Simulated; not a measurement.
A user runs the unnamed code on the (001) slab of CoSi2 (cut from a parent of space group no. 225; 12 atoms in the cell) and asks whether the run is sound. The aim is a self-consistent single point with DFT, PBE, plane waves, PAW files.

Cell that was meant: a = 3.6715 Å, b = 5.1922 Å, c = 25.2975 Å, α = 90.00°, β = 90.00°, γ = 135.00°.

Part of the input:

Unnamed-code input:
```yaml
  xc: pbe
  pseudopotentials: { paw: { folder: ./paw }, kind: paw }
scf:
  occupations: { method: fixed }
output:
  forces: true
  eigenvalues: true
```

Output (repeated stretches shortened):

```
WARN basis.ecutwfc = 420 eV, the default
WARN dft: RAYON_NUM_THREADS=1 ignored (pool sized by the plan → 1); use --threads N
   [... lines left out ...]
Bands: 62, of which v1, the nominal top of the filled ones, is band 50 counted from 1 (49 counted from 0)
Symmetry: 8 space group operations
Space group: P4mm (ITA 99), of the structure as read, at distance tolerance 7.0e-5 Å
k-points: 15 of 81
Initial density: superposition of atomic densities (neutral atoms: chi_scale 0, normalization atom)
Initial wavefunctions: pseudopotential atomic-orbital guess
Eigensolver: davidson
Functional: x = pbe(κ = 0.804, μ = 0.2195149727645171), c = pbe(β = 0.06672455060314922)
SCF iter   1: F=—  HF=-25599.870018 eV  |F-HF|=—  |Δ(HF+E_count)|=         —  Δρ=1.03e-1  dr2=7.96e1  ethr=3.10e-3  ⟨swp⟩=6.2  Hψ=4069  notcnv=0  defer=134
all-band conjugate gradients solve this SCF's bands
   [... lines left out ...]
WARN: the bands overlap at the fill by count (50 filled at each k-point of a channel) …
SCF 1 converged in 30 iterations: F = -25591.235993 eV  dr2 = 5.48e-8
Free energy (F): -25591.235993 eV
Internal energy: -25591.235993 eV  (E = F + TS)
E sigma→0 (E₀):  -25591.235993 eV
Fermi energy:    4.326965 eV
--- Forces (eV/Å), atoms counted from 1 ---
  atom   1  Co     0.00000000    -0.00000000    -0.33842353
  atom   2  Co     0.00000000     0.00000000    -0.89084513
  atom   3  Co     0.00000000     0.00000000     0.57200708
  atom   4  Co     0.00000000     0.00000000     0.47176713
  atom   5  Si     0.00000000    -0.00000000     0.46926170
  atom   6  Si     0.00000000    -0.00000000     0.46926170
  atom   7  Si     0.00000000     0.00000000    -0.47516295
  atom   8  Si    -0.00000000    -0.00000000    -0.47516295
   [... lines left out ...]
  atom  12  Si     0.00000000     0.00000000    -0.14420026
--- Stress (GPa, compression-positive) ---
        4.765496       0.000000       0.000000
        0.000000       4.765496      -0.000000
        0.000000       0.000000       5.050358
  P = ⅓ Tr σ = 4.8604 GPa (48.604 kbar)
  The stress holds the Pulay correction. Without it, at fixed plane waves, as pw.x and ABINIT print it: P = 4.8352 GPa
```

Q: Is this run sound? If not, what is wrong?

A: The run is not sound. The fault is fixed (insulator-type) occupations in a metal. Fixed occupations assume a gap. Where bands overlap, the filling has to be decided k-point by k-point from a Fermi level. To fix it, use a smearing (or tetrahedra) with enough empty bands. The run converged in 30 iterations without an error; against the sound input the free energy goes up by 92.5 meV/atom and the largest force goes from 0.818 to 0.891 eV/Å. The full log also holds (shortened here): “WARN: iter 1: σ=0 fill of 50 bands saw a band overlap (occupied 1.9521 eV > unoccupied 0.6486 eV) — on an unconverged iterate often a transient of an (band_overlap_at_count)”.

An input that runs soundly differs in these lines (not the only fix; some lines may just follow from the change or write a value another way):
```diff
-  occupations: { method: fixed }
+  occupations: { method: cold, width: 0.0147 Ry }
```

With that input, the run converged in 15 iterations: free energy E − TS (on the zero of these files) -25592.3466 eV; Fermi level (on the code's own zero) 3.54 eV; pressure averaged over the cell with its vacuum 4.11 GPa; largest force (vector length) 0.818 eV/Å (DFT, PBE, plane waves, PAW files).

On the sound input: the starting cell comes from a database of computed structures (which also holds hypothetical and non-ambient phases and stackings), without a prior relaxation at this level. The slab is cut from that crystal, and its faces are unrelaxed. Its lattice was rescaled in the plane by a random factor within 2.5 % of one. Spin polarisation is off. The two faces of this cut differ, and no dipole correction was used.
